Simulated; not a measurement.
Take TiC in the rock salt structure (space group Fm-3m, No. 225; a = 4.328 Å) as the base.

The other end (x = 1) is TiGe in the rock salt structure (space group Fm-3m, No. 225; a hypothetical phase, not in the database extracts checked): 17.32 Å³/atom, gap zero; this end may not be an ambient phase.

Computed with Kohn–Sham DFT with the r2SCAN functional, run with PAW and 500 eV plane waves, no spin-orbit coupling.

Before the change:

| Quantity | Result |
|---|---|
| Volume per atom | 10.13 Å³ |

Perturbation: Ge replaces 50.0 % of the C, ordered in a cell of 4 atoms (starting symmetry R-3m) and fully relaxed.

Starting cell:

```
CELL_PARAMETERS angstrom
     -2.39427     2.39427     0.00000
     -2.39427     0.00000    -2.39427
     -4.78854    -2.39427     2.39427
ATOMIC_POSITIONS crystal
  C  0.00000 0.00000 0.00000
  Ge 0.50000 0.50000 0.50000
  Ti 0.75000 0.75000 0.75000
  Ti 0.25000 0.25000 0.25000
```

### Question
What happens to the volume per atom?

### Answer
The volume per atom goes up by 3.30 Å³ (10.13 Å³ → 13.43 Å³).

Each cell is one ordered arrangement of few atoms, which overstates ordering effects compared with a random alloy. No phonon test of stability was made. All final runs are without spin polarisation. Under x(Ge) = 0.5, 4 atoms, R-3m the cell changed shape so far that it is another structure.
